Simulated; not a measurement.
Start from KMgF$_{3}$ in the cubic perovskite structure (space group Pm-3m, No. 221; a = 3.991 Å).

Perturbation: an isotropic linear strain of −1.34 %; the atoms relax in the strained cell.

Levels (PAW): PBEsol (420 eV, spin-orbit coupling left out); HSE06 (420 eV, scalar-relativistic without spin-orbit coupling).

The geometry is relaxed with PBEsol.

* **PBEsol lowest conduction level above the VBM at special points**: Γ 7.42 eV; X 10.20 eV; R 10.46 eV

Q: What does HSE06 give at this geometry for the lowest conduction level above the VBM at special points?

A: The lowest conduction level above the VBM at special points becomes Γ 9.88 eV; X 12.69 eV; R 13.04 eV (PBEsol: Γ 7.42 eV; X 10.20 eV; R 10.46 eV).

Single points use the geometry relaxed with PBEsol. HSE06 was sampled on its mesh, a few special points and the semilocal edge points, so its gap is an upper bound. The levels and masses belong to the bands next to the band gap. Stability against distortions was not tested.
